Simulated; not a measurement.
Functionals compared on the (10-10) surface of 4H silicon carbide in its 1x1 cell (cut with top plane C + Si, bottom plane C + Si), relaxed from an ideal cut (the real face may reconstruct), outermost plane spacing 0.89 Å in the ideal cut, in the program (plane waves, PAW). The structure was relaxed with PBE; the other rows are single points on it, each with its references at the same level. Cutoff 420 eV (500 eV for r2SCAN). Ionisation potential less electron affinity is the bulk band gap; PBE's edges come from a band calculation, the others move with the bulk's levels on the slab's mesh. HSE06 used the coarser mesh 5x2x1.

Slab: 40 atoms, C20Si20, 12.5 Å thick at the start; k 8x3x1, smearing 0.025 eV, dipole-corrected; all atoms relaxed; symmetry of the start imposed; no spin, no spin-orbit, no U. These notes are the PBE run's.

A dash marks a value that is undefined for that row or was read on another mesh.

| functional | surface energy (J/m²) | ionisation potential (eV) | electron affinity (eV) | gap of the slab on its k-mesh (eV) | highest filled level below the top vacuum level (eV) | rough cost of the single point |
|---|---|---|---|---|---|---|
| PBE | 2.86 | 5.66 | 3.44 | 0.70 | 5.04 | – |
| LDA | 3.16 | 5.90 | 3.72 | 0.71 | 5.29 | roughly 2.8 core-minutes |
| PBEsol | 3.05 | 5.69 | 3.58 | 0.69 | 5.10 | about 2.9 core-minutes (a rough figure) |
| RPBE | 2.71 | 5.56 | 3.32 | 0.69 | 4.93 | roughly 2.9 core-minutes |
| r2SCAN | 3.15 | 5.89 | 3.30 | 0.83 | 5.20 | roughly 5 core-minutes |
| HSE06 | 3.23 | 6.19 | 3.06 | – | – | roughly 40 core-minutes |

The program is an electronic-structure code.
